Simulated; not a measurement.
Cell and atoms of liquid or glassy (it is in mid-quench) Si30N41La: The frame is taken from the quench, at a set temperature of 2392 K (mean kinetic temperature of the ramp that ends there 2532 K), run with the CHGNet potential and a short-range wall. N atoms were pushed apart under 1.9 Å during the dynamics, to hinder bonds among them. The volume is set by the preparation, not predicted. It is a model cell: composition and starting density were chosen by hand, and all elements were melted together. The stretch lasted under a few ps.

```
CELL_PARAMETERS angstrom
      9.36829     0.00000     0.00000
      0.00000     9.36829     0.00000
      0.00000     0.00000     9.36829
ATOMIC_POSITIONS crystal
  Si 0.17604 0.02931 0.67985
  Si 0.11949 0.45372 0.26505
  Si 0.77043 0.83858 0.05507
  Si 0.90144 0.56753 0.92345
  Si 0.59063 0.14111 0.53071
  Si 0.62611 0.10041 0.30458
  Si 0.37927 0.84733 0.85526
  Si 0.18823 0.16368 0.16484
  Si 0.28759 0.74333 0.56054
  Si 0.32812 0.38419 0.99572
  Si 0.69442 0.61279 0.70173
  Si 0.60742 0.52463 0.38104
  Si 0.15553 0.03112 0.43440
  Si 0.57217 0.62589 0.13059
  Si 0.47403 0.51605 0.71465
  Si 0.99027 0.73678 0.20441
  Si 0.96149 0.83318 0.70316
  Si 0.02634 0.32554 0.96440
  Si 0.18839 0.59262 0.80562
  Si 0.89201 0.09477 0.60908
  Si 0.33067 0.26126 0.44710
  Si 0.49293 0.08903 0.02864
  Si 0.37313 0.84058 0.24419
  Si 0.69831 0.25839 0.83471
  Si 0.26522 0.66031 0.09738
  Si 0.71562 0.33396 0.12151
  Si 0.61667 0.95685 0.71726
  Si 0.63517 0.77321 0.41353
  Si 0.91434 0.22059 0.32390
  Si 0.93679 0.06764 0.89299
  N  0.76827 0.80437 0.27081
  N  0.80344 0.92695 0.68020
  N  0.51443 0.70906 0.30280
  N  0.82582 0.41329 0.00154
  N  0.95299 0.39126 0.33208
  N  0.30577 0.85648 0.69664
  N  0.03431 0.15105 0.04593
  N  0.80983 0.23046 0.50480
  N  0.70256 0.61410 0.49323
  N  0.00562 0.05629 0.30385
  N  0.16455 0.42648 0.09076
  N  0.59237 0.26025 0.99004
  N  0.92407 0.72032 0.03405
  N  0.49353 0.96358 0.88074
  N  0.76174 0.17811 0.21701
  N  0.03947 0.00564 0.57297
  N  0.32194 0.20059 0.03547
  N  0.26218 0.13602 0.56901
  N  0.65368 0.70578 0.99931
  N  0.45465 0.47791 0.48355
  N  0.61847 0.15436 0.70562
  N  0.52733 0.23623 0.39773
  N  0.88152 0.23037 0.78430
  N  0.86873 0.64868 0.76917
  N  0.41605 0.55200 0.06877
  N  0.64413 0.43007 0.75841
  N  0.28563 0.88157 0.41196
  N  0.05008 0.47179 0.84555
  N  0.69042 0.49389 0.21682
  N  0.26579 0.73142 0.91024
  N  0.32472 0.58868 0.48425
  N  0.52329 0.70167 0.73161
  N  0.51305 0.98695 0.21266
  N  0.55802 0.92605 0.51656
  N  0.16900 0.63844 0.23763
  N  0.76107 0.98529 0.95356
  N  0.12647 0.67284 0.65726
  N  0.06673 0.93706 0.80546
  N  0.22857 0.42423 0.42405
  N  0.26931 0.13832 0.31450
  N  0.33793 0.47213 0.82872
  La 0.96628 0.46211 0.58094
```

Computed with PBE, scalar-relativistic without spin-orbit coupling (plane waves to 420 eV, PAW). Sampling: the zone centre alone; Fermi-Dirac width 0.1 eV; no spin polarisation.

Question: What static pressure (without the ions' kinetic part) does the frame have on this sampling and cutoff?

Answer: -1.04 GPa

Question: What forces act on the atoms?

Answer: 
| atom | Fx | Fy | Fz |
|---|---|---|---|
| Si1 | 4.03 | -3.62 | 4.58 |
| Si2 | 0.31 | 0.74 | 2.58 |
| Si3 | -1.58 | -2.48 | 1.16 |
| Si4 | -1.03 | 0.04 | 2.47 |
| Si5 | 2.71 | -1.08 | 1.88 |
| Si6 | -0.73 | -1.53 | -2.04 |
| Si7 | -1.28 | -4.50 | -3.20 |
| Si8 | -2.52 | -0.82 | -2.90 |
| Si9 | -1.74 | 2.70 | -0.93 |
| Si10 | 2.16 | 1.76 | 1.48 |
| Si11 | 0.26 | 0.18 | 0.71 |
| Si12 | -2.85 | -2.36 | -2.01 |
| Si13 | 1.30 | -0.25 | -6.47 |
| Si14 | 0.27 | -0.96 | 0.02 |
| Si15 | 0.06 | -1.12 | -0.27 |
| Si16 | -0.89 | 0.68 | 1.50 |
| Si17 | -0.49 | -3.31 | -0.11 |
| Si18 | -1.80 | 1.08 | 1.40 |
| Si19 | 1.56 | 0.01 | 0.82 |
| Si20 | -4.93 | 1.96 | 0.61 |
| Si21 | 0.87 | 1.07 | -1.62 |
| Si22 | 0.01 | 0.77 | 0.17 |
| Si23 | 1.18 | 1.31 | 2.41 |
| Si24 | -0.92 | 2.94 | -1.34 |
| Si25 | 4.69 | 1.57 | -4.02 |
| Si26 | -0.66 | 0.08 | 0.16 |
| Si27 | 0.20 | -0.19 | 0.27 |
| Si28 | 4.04 | 4.70 | 0.23 |
| Si29 | -2.46 | -4.08 | 1.41 |
| Si30 | -1.07 | -2.02 | 2.55 |
| N31 | 1.70 | 0.34 | -1.22 |
| N32 | 0.54 | 1.15 | -1.32 |
| N33 | -1.58 | -1.67 | -2.02 |
| N34 | 4.44 | -0.69 | -1.78 |
| N35 | 2.96 | 2.40 | -2.06 |
| N36 | -0.62 | 5.14 | -2.18 |
| N37 | 0.11 | 1.95 | -2.86 |
| N38 | 1.83 | -2.80 | -0.69 |
| N39 | 3.03 | 2.62 | 4.41 |
| N40 | 2.31 | 1.74 | 0.79 |
| N41 | -0.85 | -3.34 | -2.35 |
| N42 | -0.06 | -1.84 | 0.84 |
| N43 | 1.82 | -0.24 | 1.22 |
| N44 | 2.67 | 4.57 | 2.19 |
| N45 | 0.33 | 2.45 | -0.95 |
| N46 | -1.01 | -2.14 | -2.29 |
| N47 | 1.82 | -0.91 | -0.11 |
| N48 | 0.65 | 2.26 | 0.56 |
| N49 | 0.49 | 1.64 | -0.01 |
| N50 | -1.32 | 1.13 | 3.54 |
| N51 | -1.51 | -2.96 | -0.14 |
| N52 | -1.99 | 0.80 | 0.25 |
| N53 | 1.99 | -3.24 | 1.03 |
| N54 | -2.85 | 2.26 | -3.88 |
| N55 | -1.15 | -2.44 | 1.88 |
| N56 | -0.50 | 2.62 | -1.50 |
| N57 | -2.16 | -1.10 | 0.39 |
| N58 | 0.15 | 0.22 | 0.85 |
| N59 | -3.16 | -0.77 | 1.22 |
| N60 | -3.77 | -3.26 | 5.01 |
| N61 | 3.21 | -5.64 | -1.25 |
| N62 | 1.68 | -2.05 | -0.67 |
| N63 | -0.74 | 1.30 | -3.35 |
| N64 | 1.75 | 1.55 | 2.12 |
| N65 | -5.71 | 0.21 | 2.60 |
| N66 | 3.30 | 1.80 | -0.64 |
| N67 | -1.69 | 0.78 | -2.79 |
| N68 | -1.06 | 3.64 | 5.19 |
| N69 | -2.41 | -0.34 | -0.64 |
| N70 | 0.32 | 1.46 | 1.66 |
| N71 | -1.48 | -1.22 | -2.23 |
| La72 | -0.17 | -0.63 | -0.30 |
(forces in eV/Å)
